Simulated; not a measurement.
Response to strain in Ir

The parent structure is Ir in the fcc (Cu type) structure (space group Fm-3m, No. 225; a = 3.872 Å; relaxed with 0.1 eV smearing). Axes: x, y, z lie along the cube axes.

Strains are applied to the cell and any free atomic positions relax.

The values are results of PBE, PAW, 420 eV (no SOC), not measurements.

Notes on the quantities. energy relative to the base: free energy F; pressure: mean of the normal stresses, compression positive.

```tsv
case	energy relative to the base	pressure	volume per atom
base	0 meV/atom	0.0 GPa	14.51 Å³
tensor shear ε_xy = +2.00 %	+19 meV/atom	…	14.50 Å³
tensor shear ε_xy = +1.43 %	…	0.4 GPa	14.50 Å³
tensor shear ε_xy = +0.57 %	+1.5 meV/atom	0.1 GPa	14.51 Å³
tensor shear ε_xy = +1.14 %	…	0.2 GPa	14.51 Å³
tensor shear ε_xy = +0.29 %	+0.4 meV/atom	0.0 GPa	14.51 Å³
tensor shear ε_xy = +0.86 %	+3.4 meV/atom	0.1 GPa	14.51 Å³
tensor shear ε_xy = +1.71 %	+14 meV/atom	0.6 GPa	14.50 Å³
```

Problem. Some entries are withheld; estimate them.

Solution. 
- tensor shear ε_xy = +2.00 %, pressure: 0.8 GPa
- tensor shear ε_xy = +1.43 %, energy relative to the base: +9.5 meV/atom
- tensor shear ε_xy = +1.14 %, energy relative to the base: +6.0 meV/atom

Whether these cells are dynamically stable was not tested. All final runs are without spin polarisation.
